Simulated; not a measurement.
# Short convergence ladders for C (R-3m, 2 atoms in the cell)

```
C
1.0
    0.00000     1.79242     1.79242
    1.79242     0.00000     1.79242
    1.79242     1.79242     0.00000
C
2
Direct
  0.00805   0.00805   0.00805
  0.25000   0.25000   0.25000
```

Base method: PBE, PAW files (plane waves).

Base settings: basis.ecutwfc = 420 eV; kpoints.mp_grid.grid = 12 12 12; hamiltonian.xc = pbe; hamiltonian.pseudopotentials = {kind: paw} (the program's default PAW files); scf.occupations.method = fermi_dirac; scf.occupations.width = 0.01 eV.

The count of work is k-points × plane waves × bands × iterations; it is no time. 

**The cutoff for other potential files**

Level: DFT, PBE, plane waves, norm-conserving files (source: dft).

In this ladder: hamiltonian.pseudopotentials = {kind: nc, source: dft}.

The second cell is the first with its lattice scaled by 0.98.

The mesh stays at the base's, so the ladder's end is converged at best in this setting alone.

The first pressure column holds the program's estimate of the finite-basis (Pulay) stress, which hides part of the cutoff error; the other is without it.

Only quantities that move along the ladder and can be compared are tabulated.

| basis.ecutwfc | free energy less the last step's (meV/atom) | energy of the compressed cell less the first (meV/atom) | pressure (GPa) | pressure without the Pulay estimate (GPa) | largest difference of a force vector from the last step's (eV/Å) | count of work / last |
|---|---|---|---|---|---|---|
| 500 eV | 934.92 | 64.82 | 16.15 | -68.28 | 0.020 | 0.10 |
| 615 eV | 298.89 | 29.62 | -0.81 | -36.46 | 0.182 | 0.15 |
| 780 eV | 47.76 | 19.88 | -4.07 | -12.95 | 0.023 | 0.20 |
| 950 eV | 2.65 | 20.65 | -3.75 | -4.74 | 0.000 | 0.27 |
| 1115 eV | 0.38 | 20.39 | -3.87 | -3.87 | 0.000 | 0.34 |
| 1340 eV | 0.19 | 20.39 | -3.87 | -3.90 | 0.000 | 0.45 |
| 1675 eV | 0.10 | 20.37 | -3.88 | -3.89 | 0.000 | 0.66 |
| 2230 eV | 0.00 | 20.37 | -3.88 | -3.88 | 0.000 | 1.0 |

Coarsest basis.ecutwfc that holds the forces within 0.01 eV/Å of the last step, with all finer ones: 950 eV, at 0.27 of the last step's count of work; the step before is off by 0.023 eV/Å.

Coarsest basis.ecutwfc that holds the free energy within 2 meV/atom of the last step, with all finer ones: 1115 eV, at 0.34 of the last step's count of work; the step before is off by 2.7 meV/atom.

Coarsest basis.ecutwfc that holds the pressure without the Pulay estimate within 1 GPa of the last step, with all finer ones: 950 eV, at 0.27 of the last step's count of work; the step before is off by 9.1 GPa.

The energy difference between the two cells stays within 1 meV/atom of the last step's from 780 eV on, the total only from 1115 eV on: much of the error is common to both cells and cancels.

At the lowest cutoff the pressure without the Pulay estimate lies 64.4 GPa under the last step's, the usual sign of Pulay stress in an incomplete plane-wave basis.

**The relaxed cell against the cutoff**

On C (Fd-3m, 2 atoms in the cell): atoms on their sites.

In this ladder: relax = cell and atoms.

The mesh stays at the base's, so the ladder's end is converged at best in this setting alone.

Only quantities that move along the ladder and can be compared are tabulated.

| basis.ecutwfc | relaxed volume (Å³/atom) | relaxation steps |
|---|---|---|
| 210 eV | 6.301 | 15 |
| 250 eV | 5.854 | 9 |
| 295 eV | 5.706 | 6 |
| 355 eV | 5.690 | 6 |
| 420 eV | 5.696 | 4 |
| 505 eV | 5.695 | 4 |
| 630 eV | 5.695 | 4 |
| 840 eV | 5.695 | 4 |

Coarsest basis.ecutwfc that holds the relaxed volume within 0.006 Å³/atom of the last step, with all finer ones: 355 eV; the step before is off by 0.011 Å³/atom.

At the lowest cutoff the cell relaxes to a volume 11 % larger than at the highest. The program relaxes on a stress corrected for the finite basis.

On the base run: the starting cell has typed, rounded lattice constants, without a prior relaxation at this level. Its lattice was rescaled by up to half a per cent. One atom was moved a little off its site on purpose. In the base run, forces exceed 1 eV/Å.

Keys are those of the program.
